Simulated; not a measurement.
Consider NaCl in the rock salt structure (space group Fm-3m, No. 225; a = 5.6077 Å). Axes: x, y, z lie along the cube axes.

Method: r2SCAN, no spin-orbit coupling.

Modification: biaxial strain −2.54 %, plane normal [001], relaxed out of plane (Cartesian); in-plane vectors clamped, the third vector and the atoms free.

Task: What does the calculation give for the out-of-plane strain after the change?

Result: The out-of-plane strain comes out as +1.05 %.

Task: How does this affect the hole mass?

Result: The hole mass is 0.61 mₑ out of plane, 2.8 mₑ in plane (at Γ).

The levels and masses belong to the bands next to the band gap. Effective masses come from finite differences of ±0.01 Å⁻¹. No phonon test of stability was made.
